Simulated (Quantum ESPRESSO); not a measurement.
Input and output of a self-consistent single point for Rb (Im-3m, 1 atom in the cell) (Quantum ESPRESSO).

Method of the run: PBE, SSSP 1.1.2 efficiency (PBE) pseudopotentials (plane waves; Quantum ESPRESSO).

```yaml
crystal:
  lattice:
    - [-2.85947, 2.85947, 2.85947]
    - [2.85947, -2.85947, 2.85947]
    - [2.85947, 2.85947, -2.85947]
  atoms:
    - { symbol: Rb, position: [0.00000, 0.00000, 0.00000] }
```

Reference input (self-consistent single point, DFT, PBE, plane waves, SSSP 1.1.2 efficiency (PBE) pseudopotentials): ecutwfc = 60 Ry; occupations = smearing; smearing = gauss; degauss = 0.019992 Ry; potentials = {Rb: Rb_ONCV_PBE-1.0.oncvpsp.upf}; K_POINTS = automatic 6 6 6 0 0 0; conv_thr = 1e-08 Ry; mixing_beta = 0.7. This run's input differs from it in these lines:

```diff
@@ -15,3 +15,3 @@
    smearing = 'gauss'
-   degauss = 0.019992
+   degauss = 0.02205
 /
@@ -30,3 +30,3 @@
 K_POINTS {automatic}
-6 6 6  0 0 0
+4 4 4  0 0 0
```

Output, abridged:

```
     Self-consistent Calculation

     iteration #  1     ecut=    60.00 Ry     beta= 0.70

     Threshold (ethr) on eigenvalues was too large:
     Diagonalizing with lowered threshold

     total energy              =     -48.92386756 Ry
     estimated scf accuracy    <       0.00134822 Ry

     iteration #  2     ecut=    60.00 Ry     beta= 0.70

     total energy              =     -48.92415019 Ry
     estimated scf accuracy    <       0.00010891 Ry

     iteration #  3     ecut=    60.00 Ry     beta= 0.70

     total energy              =     -48.92416388 Ry
     estimated scf accuracy    <       0.00000796 Ry

     iteration #  4     ecut=    60.00 Ry     beta= 0.70

     total energy              =     -48.92416453 Ry
     estimated scf accuracy    <       0.00000006 Ry

     iteration #  5     ecut=    60.00 Ry     beta= 0.70
     End of self-consistent calculation

     the Fermi energy is     1.7972 ev

!    total energy              =     -48.92416457 Ry
     estimated scf accuracy    <          2.5E-09 Ry
     smearing contrib. (-TS)   =      -0.00524510 Ry
     internal energy E=F+TS    =     -48.91891946 Ry

     convergence has been achieved in   5 iterations

     Forces acting on atoms (cartesian axes, Ry/au):

     atom    1 type  1   force =     0.00000000    0.00000000    0.00000000

     Total force =     0.000000     Total SCF correction =     0.000000

          total   stress  (Ry/bohr**3)                   (kbar)     P=        0.02
   0.00000013   0.00000000   0.00000000            0.02        0.00        0.00
   0.00000000   0.00000013   0.00000000            0.00        0.02        0.00
   0.00000000   0.00000000   0.00000013            0.00        0.00        0.02

   JOB DONE.
```

The run converged in 5 iterations. Against the reference run the free energy rises by 19.2 meV/atom and the pressure goes from -0.05 to 0.00 GPa, which is not negligible for so soft a metal. The coarser k-mesh and the wider smearing were changed together, so these shifts belong to the settings and not to the material.

The starting cell has typed, rounded lattice constants, without a prior relaxation at this level. Its lattice was rescaled by a random factor within 2.5 % of one.
